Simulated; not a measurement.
Zn interstitial in zinc-blende ZnS (the name describes the start): one set of geometries, relaxed with PBE, evaluated (PAW, plane waves to 420 eV, 500 eV under r2SCAN) with PBE, r2SCAN.

Set-up: 64-site cell; 2×2×2 shifted k-points; start: void with 4S nearest; finite-size errors of tenths of an eV.

| quantity | PBE | r2SCAN |
|---|---|---|
| host gap (eV) | 2.01 | 2.56 |
| ε(+2/+1) above the VBM (eV) | not bound | not settled |
| ε(+1/0) above the VBM (eV) | not bound | not settled |
| carrier at charge 0 | electron in a host band | not settled |

PBE narrows the gap by 0.55 eV against r2SCAN, the highest level run.

"Not bound" means that the carrier spreads over host band states in this cell; a shallow level, bound over tens of ångströms, can't be resolved here. "Not settled" means that these runs don't decide whether r2SCAN binds the carrier, or at what level.

The program is a quantum-chemistry and plane-wave code.
